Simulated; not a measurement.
We look at the energy of configuration A over configuration B. The value is E(A) − E(B).

Cell A: a supercell of 64 sites of Si (diamond, Fd-3m) with N on a Si site (3 Si at 1.88 Å); an odd number of electrons; spin state with PBE: net moment 0.5 μB a cell, k-point mesh 2×2×2.
```
CELL_PARAMETERS angstrom
     10.93998     0.00000     0.00000
      0.00000    10.93998     0.00000
      0.00000     0.00000    10.93998
ATOMIC_POSITIONS crystal
  Si 0.01143 0.98857 0.98857
  Si 0.88373 0.61363 0.11627
  Si 0.01106 0.73747 0.23996
  Si 0.88425 0.86453 0.86453
  Si 0.26253 0.98894 0.23996
  Si 0.13338 0.61575 0.86662
  Si 0.26049 0.73951 0.99060
  Si 0.13547 0.86453 0.11575
  Si 0.00914 0.99086 0.48833
  Si 0.88610 0.61360 0.61360
  Si 0.00940 0.73951 0.73951
  Si 0.88227 0.85863 0.36508
  Si 0.26049 0.99060 0.73951
  Si 0.13777 0.61322 0.36465
  Si 0.25842 0.74158 0.48981
  Si 0.13338 0.86662 0.61575
  Si 0.00914 0.48833 0.99086
  Si 0.88680 0.11320 0.11320
  Si 0.01444 0.23775 0.23775
  Si 0.88227 0.36508 0.85863
  Si 0.27183 0.48911 0.24762
  Si 0.13547 0.11575 0.86453
  Si 0.26253 0.23996 0.98894
  Si 0.14137 0.36508 0.11773
  Si 0.01144 0.48834 0.48834
  Si 0.88373 0.11627 0.61363
  Si 0.01106 0.23996 0.73747
  Si 0.88850 0.36187 0.36187
  Si 0.25842 0.48981 0.74158
  Si 0.14137 0.11773 0.36508
  Si 0.27183 0.24762 0.48911
  Si 0.13777 0.36465 0.61322
  Si 0.51167 0.99086 0.99086
  Si 0.38640 0.61360 0.11390
  Si 0.51089 0.72817 0.24762
  Si 0.38425 0.86662 0.86662
  Si 0.76225 0.98556 0.23775
  Si 0.63535 0.61322 0.86223
  Si 0.76004 0.73747 0.98894
  Si 0.63492 0.85863 0.11773
  Si 0.51166 0.98856 0.48834
  Si 0.37577 0.62423 0.62423
  Si 0.51019 0.74158 0.74158
  Si 0.38678 0.86223 0.36465
  Si 0.76004 0.98894 0.73747
  Si 0.62238 0.58467 0.37762
  Si 0.75238 0.72817 0.48911
  Si 0.63535 0.86223 0.61322
  Si 0.51166 0.48834 0.98856
  Si 0.38637 0.11627 0.11627
  Si 0.51426 0.24069 0.24069
  Si 0.38678 0.36465 0.86223
  Si 0.75931 0.48574 0.24069
  Si 0.63492 0.11773 0.85863
  Si 0.76225 0.23775 0.98556
  Si 0.63813 0.36187 0.11150
  N  0.53668 0.46332 0.46332
  Si 0.38640 0.11390 0.61360
  Si 0.51089 0.24762 0.72817
  Si 0.41533 0.37762 0.37762
  Si 0.75238 0.48911 0.72817
  Si 0.63813 0.11150 0.36187
  Si 0.75931 0.24069 0.48574
  Si 0.62238 0.37762 0.58467
```

Cell B: a supercell of 64 sites of Si (diamond, Fd-3m) with N on a Si site (4 Si at 2.05 Å); an odd number of electrons; spin state with PBE: no moments, k-point mesh 2×2×2.
```
CELL_PARAMETERS angstrom
     10.93998     0.00000     0.00000
      0.00000    10.93998     0.00000
      0.00000     0.00000    10.93998
ATOMIC_POSITIONS crystal
  Si 0.00000 0.00000 0.00000
  Si 0.87210 0.62476 0.12790
  Si 0.99952 0.74984 0.25016
  Si 0.87510 0.87510 0.87510
  Si 0.25016 0.00048 0.25016
  Si 0.12790 0.62476 0.87210
  Si 0.25016 0.74984 0.99952
  Si 0.12490 0.87510 0.12490
  Si 0.00000 0.00000 0.50000
  Si 0.87477 0.62515 0.62515
  Si 0.00048 0.74984 0.74984
  Si 0.87210 0.87210 0.37524
  Si 0.25016 0.99952 0.74984
  Si 0.12523 0.62515 0.37485
  Si 0.25614 0.74386 0.49926
  Si 0.12790 0.87210 0.62476
  Si 0.00000 0.50000 0.00000
  Si 0.87510 0.12490 0.12490
  Si 0.00048 0.25016 0.25016
  Si 0.87210 0.37524 0.87210
  Si 0.25614 0.50074 0.25614
  Si 0.12490 0.12490 0.87510
  Si 0.25016 0.25016 0.00048
  Si 0.12790 0.37524 0.12790
  Si 0.00000 0.50000 0.50000
  Si 0.87210 0.12790 0.62476
  Si 0.99952 0.25016 0.74984
  Si 0.87477 0.37485 0.37485
  Si 0.25614 0.49926 0.74386
  Si 0.12790 0.12790 0.37524
  Si 0.25614 0.25614 0.50074
  Si 0.12523 0.37485 0.62515
  Si 0.50000 0.00000 0.00000
  Si 0.37485 0.62515 0.12523
  Si 0.49926 0.74386 0.25614
  Si 0.37524 0.87210 0.87210
  Si 0.74984 0.99952 0.25016
  Si 0.62515 0.62515 0.87477
  Si 0.74984 0.74984 0.00048
  Si 0.62476 0.87210 0.12790
  Si 0.50000 0.00000 0.50000
  Si 0.39163 0.60837 0.60837
  Si 0.50074 0.74386 0.74386
  Si 0.37485 0.87477 0.37485
  Si 0.74984 0.00048 0.74984
  Si 0.60837 0.60837 0.39163
  Si 0.74386 0.74386 0.50074
  Si 0.62515 0.87477 0.62515
  Si 0.50000 0.50000 0.00000
  Si 0.37524 0.12790 0.12790
  Si 0.50074 0.25614 0.25614
  Si 0.37485 0.37485 0.87477
  Si 0.74386 0.49926 0.25614
  Si 0.62476 0.12790 0.87210
  Si 0.74984 0.25016 0.99952
  Si 0.62515 0.37485 0.12523
  N  0.50000 0.50000 0.50000
  Si 0.37485 0.12523 0.62515
  Si 0.49926 0.25614 0.74386
  Si 0.39163 0.39163 0.39163
  Si 0.74386 0.50074 0.74386
  Si 0.62515 0.12523 0.37485
  Si 0.74386 0.25614 0.49926
  Si 0.60837 0.39163 0.60837
```

All numbers come from an electronic-structure code, plane waves with PAW, the program's default PAW set, cutoff 420 eV. The structures are at rest with PBE, within the held lattices. Neutral cells; Fermi-Dirac smearing of at most 0.05 eV in the solids, energies taken to zero width. Larger cells are relaxed from a start prepared with the learned potential CHGNet till forces fall under 0.03 eV/Å, which some starts already meet. A dispersion term (D3(BJ), or D4 for r2SCAN) was computed beside these levels and is taken off wherever the name lacks it. No zero-point or thermal terms. No structure search was made; lower ones may exist. No search over spin orders was made beyond those shown. No correction for cell size. In both cells the odd electron is spread over partly filled levels, which is why A has 0.5 μB and not the 1 μB of one unpaired electron; a small energy difference, its sign included, can change with a larger cell or a denser k-point mesh. Cell A has symmetry R3m within 0.02 Å and got no random move, so less symmetric positions, which may lie lower, weren't tried. Cell B has symmetry P-43m within 0.02 Å and got no random move, so less symmetric positions, which may lie lower, weren't tried.

Problem. Give the value at the level PBE.

Solution. 0.04 eV for A less B, too close to call.
